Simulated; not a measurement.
# How the enthalpy of formation of CsCl-type LiH (model structure) moves with the method

No measured value is used here.

| level (code) | value (eV/atom) |
|---|---|
| LDA | ___ |
| PBE | -0.182 |
| PBEsol | -0.222 |
| PBE-D3(BJ) | -0.272 |
| PBE-D4 | ___ |
| rVV10 | ___ |
| r²SCAN | -0.227 |
| HSE06 | -0.208 |
| PBE0 | -0.218 |

### Question
What belongs in the gaps?

### Answer

- LDA, value (eV/atom): -0.316
- PBE-D4, value (eV/atom): -0.248
- rVV10, value (eV/atom): -0.240

HSE06, PBE0: hybrids on metals are sensitive to the k mesh and can open a false gap. Values are at the level's own equilibrium cell; PBE0 at the r²SCAN cell. The program's density-functional and Hartree–Fock values are scalar-relativistic unless marked +SOC, with PAW data made under PBE.

A model structure was made by putting elements into a prototype or built by hand; it is no filed structure, need not be a known phase, and can be a saddle point held by its symmetry.
